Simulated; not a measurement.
# AuAl2: energy against volume

AuAl2 (fluorite, Fm-3m, 18.555 Å³/atom at rest, cube axes along x, y and z) under an equal strain ε along all three axes. PBE in a plane-wave DFT program (PAW, default set), 420 eV, 17×17×17 Γ-centred mesh, Fermi-Dirac smearing 0.10 eV; ions are relaxed within the symmetry of each cell.

Here V stands for volume and E for E less E0.

```
volume (Å³/atom)  E less E0 (meV/atom)  pressure (GPa)
----------------  --------------------  --------------
17.464                           23.40            7.35
17.733                           12.87            5.30
18.004                            5.57            3.40
18.278                            1.34            1.63
18.555                            0.00            0.00
18.835                            1.39           -1.51
19.117                            5.35           -2.90
19.403                           11.72           -4.18
19.691                           20.38           -5.36
20.276                               ?               ?
```

Using the third-order Birch-Murnaghan form, a cubic in V^(-2/3), estimate the missing E at V = 20.276 from the other rows, showing the fit.

With u = V^(-2/3) - 0.143, the rows have u = 0.005561, 0.004055, 0.002575, 0.001117, -0.000321, -0.001739, -0.003131, -0.004509, -0.005863. Least squares gives E = 0.062 + 396.5·u + 671461·u² + 2177354·u³. Residuals (row less fit): -0.006, 0.014, -0.002, -0.006, -0.004, -0.002, 0.014, -0.006, 0.000; standard error 0.010 (degrees of freedom: 5). Its minimum lies at u = -0.000296, so V0 = (0.142704)^(-3/2) = 18.55. There d²E/du² = 1339000 and d³E/du³ = 1.306e7, so B0 = (4/9) × 18.55^(-7/3) × 1339000 × 0.160218 = 105 GPa (the last factor turns the table's units into GPa). At the withheld row, u = -0.008514, so E = 0.062 + 396.5 × (-0.008514) + 671461 × (-0.008514)² + 2177354 × (-0.008514)³ = 44.015 meV/atom. The calculation gives 43.94 meV/atom, 0.075 meV/atom below the prediction (0.2 % of the range of E in the table). The row lies outside the fitted rows, so this is an extrapolation. From the scatter of the fitted rows alone, a prediction at this place has a standard error of 0.041 meV/atom, so the miss is 1.8 times that.

In a metal these values are sensitive to mesh and smearing; energies are taken to zero smearing, stresses follow the free energy. Other structures, which can take over under pressure, weren't tried. Rows are the converged runs of the series near zero and its far end; series whose fitted rows scatter by over a few per cent of the range, as at a crossing or softening among them, aren't shown in this form.
